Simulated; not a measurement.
The reference is V in the bcc (W type) structure (space group Im-3m, No. 229; a = 2.985 Å).

Calculations: r2SCAN, spin-orbit coupling left out, earlier PAW set.

One change was made to it. Results:

```csv
quantity,base,after
shortest interatomic distance,258.5 pm,327.2 pm
density,6.36 g/cm³,7.50 g/cm³
```

**Question.** Which change produced these results?
(A) V → Ta
(B) V → Nb
(C) V → Zn
(D) V → Sb

**Answer.** D, V → Sb. For comparison, the shortest interatomic distance in the other runs: V → Nb gives 286.0 pm; V → Zn gives 265.5 pm; V → Ta gives 286.2 pm.

No phonon test of stability was made. For Sb and Zn in this form, whether it has been made was not checked. Seeded moments were not kept for the base. All final runs are without spin polarisation. This is not the structure that Sb has at room temperature and ambient pressure. This is not the structure that Zn has at room temperature and ambient pressure.
